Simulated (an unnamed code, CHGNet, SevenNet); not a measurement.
# α-quartz-type GeO₂ (metastable phase): equilibrium volume per atom by level of theory

No measured value is used here.

| level (code) | value (Å³/atom) |
|---|---|
| CHGNet-r²SCAN | 13.36 |
| SevenNet-l3i5 | 14.41 |
| LDA (unnamed code) | [?] |
| PBE (unnamed code) | 14.40 |
| PBEsol (unnamed code) | [?] |
| PBE-D3(BJ) (unnamed code) | 13.72 |
| PBE-D4 (unnamed code) | 13.58 |
| rVV10 (unnamed code) | 13.74 |
| r²SCAN (unnamed code) | 13.59 |
| r²SCAN-D4 (unnamed code) | 13.32 |
| r²SCAN+rVV10 (unnamed code) | [?] |

What belongs in the gaps?


- LDA (unnamed code), value (Å³/atom): 12.92
- PBEsol (unnamed code), value (Å³/atom): 13.64
- r²SCAN+rVV10 (unnamed code), value (Å³/atom): 13.18

Cutoffs differ between the levels. The unnamed code's density-functional and Hartree–Fock values are scalar-relativistic unless marked +SOC, with PAW data made under PBE.

Machine-learned potentials (CHGNet-r²SCAN, SevenNet-l3i5) are trained on DFT data: a solid inside that data is no test of them.
